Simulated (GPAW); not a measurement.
**Several settings converged on HfO2 (cubic fluorite structure with Hf moved 0.05 Å off its site, which lowers the symmetry to I4mm; 3 atoms in the cell)**

```xyz
3
Lattice="0.0000 2.5324 2.5324 2.5324 0.0000 2.5324 2.5324 2.5324 0.0000" Properties=species:S:1:pos:R:3 pbc="T T T"
Hf     0.0000     0.0000     0.0500
O      1.2662     1.2662     1.2662
O      3.7986     3.7986     3.7986
```

Base method: PBE, GPAW PAW datasets PBE (gpaw-data 1.0.1) (plane waves; GPAW 25.7.0).

Base settings: mode = pw; ecut = 950 eV; xc = PBE; kpts = 4 4 4; mesh shift (steps) = 0 0 0; occupations.name = fermi-dirac; occupations.width = 0.02 eV; nbands = -4; convergence.bands = -2; symmetry.symmorphic = false.

The count of work is k-points × plane waves × bands × iterations; it is no time. Core times come from one kind of shared machine, to one figure; runs under 30 s give none.

**The k-point mesh**

The second cell is the first with its lattice scaled by 0.98.

Only quantities that move along the ladder and can be compared are tabulated.

| kpts | free energy less the last step's (meV/atom) | energy of the compressed cell less the first (meV/atom) | largest difference of a force vector from the last step's (eV/Å) | gap on the mesh (eV) | count of work / last | core time / last (rough) |
|---|---|---|---|---|---|---|
| 2 2 2 | 171.37 | 74.64 | 0.330 | 3.617 | 0.027 | – |
| 3 3 3 | 2.98 | 56.27 | 0.022 | 4.493 | 0.035 | – |
| 4 4 4 | 0.26 | 56.37 | 0.002 | 3.808 | 0.080 | 0.1 |
| 5 5 5 | 0.00 | 56.38 | 0.000 | 4.069 | 0.091 | 0.1 |
| 6 6 6 | 0.01 | 56.39 | 0.000 | 3.809 | 0.19 | 0.2 |
| 7 7 7 | 0.00 | 56.39 | 0.000 | 3.960 | 0.23 | 0.2 |
| 9 9 9 | 0.00 | 56.39 | 0.000 | 3.920 | 0.40 | 0.4 |
| 10 10 10 | 0.00 | 56.39 | 0.000 | 3.809 | 0.60 | 0.8 |
| 12 12 12 | 0.00 | 56.39 | 0.000 | 3.809 | 1.0 | 1 |

Coarsest kpts that holds the energy of the compressed cell less the first within 1 meV/atom of the last step, with all finer ones: 3 3 3, at 0.035 of the last step's count of work; the step before is off by 18 meV/atom.

Coarsest kpts that holds the forces within 0.01 eV/Å of the last step, with all finer ones: 4 4 4, at 0.080 of the last step's count of work and about 0.1 of the last step's time; the step before is off by 0.022 eV/Å.

Coarsest kpts that holds the free energy within 2 meV/atom of the last step, with all finer ones: 4 4 4, at 0.080 of the last step's count of work and about 0.1 of the last step's time; the step before is off by 3.0 meV/atom.

The energy difference between the two cells stays within 1 meV/atom of the last step's from 3 3 3 on, the total only from 4 4 4 on: much of the error is common to both cells and cancels.

The gap on the mesh jumps up and down from mesh to mesh; it is no smooth measure of convergence.

**The setting conv density**

Moved along: convergence.energy, convergence.eigenstates.

The mesh stays at the base's, so the ladder's end is converged at best in this setting alone.

Only quantities that move along the ladder and can be compared are tabulated.

| convergence.density | free energy less the last step's (meV/atom) | largest difference of a force vector from the last step's (eV/Å) | gap on the mesh (eV) |
|---|---|---|---|
| 0.01 e/electron | -6.33 | 0.057 | 3.592 |
| 0.001 e/electron | 0.00 | 0.000 | 3.809 |
| 0.0001 e/electron | 0.00 | 0.000 | 3.808 |
| 1e-06 e/electron | 0.00 | 0.000 | 3.808 |
| 1e-07 e/electron | 0.00 | 0.000 | 3.808 |

Coarsest convergence.density that holds the forces within 0.02 eV/Å of the last step, with all finer ones: 0.001 e/electron; the step before is off by 0.057 eV/Å.

Coarsest convergence.density that holds the gap on the mesh within 0.05 eV of the last step, with all finer ones: 0.001 e/electron; the step before is off by 0.22 eV.

Coarsest convergence.density that holds the free energy within 2 meV/atom of the last step, with all finer ones: 0.001 e/electron; the step before is off by 6.3 meV/atom.

On the base run: the starting cell has typed, rounded lattice constants, without a prior relaxation at this level. Its lattice was rescaled by up to half a per cent. One atom was moved a little off its site on purpose. Spin-orbit coupling is off.
